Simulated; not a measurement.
Results of PBE (PAW) for fluorite AuAl2.

A relaxed, unreconstructed slab of the (111) face has 18 atoms, two equal faces of 15.908 Å² each and an energy of -85351.7235 eV. A bulk cell of 9 atoms with the same orientation and in-plane k mesh has -42676.9207 eV. Energies are extrapolated to zero smearing.

Numerical settings: plane-wave cutoff 500 eV, 18×18×1 k mesh (along the axes of the cell as run), Fermi–Dirac smearing 0.1 eV, scalar-relativistic PAW data made under PBE.

Worked out: γ = (E_slab − N E_bulk per atom)/2A = [-85351.7235 − 18 × (-42676.9207/9)]/(2 × 15.908) = 0.0666 eV/Å². With 16.022 J/m² per eV/Å² this is 1.07 J/m², or 1.06 eV per surface cell and face.
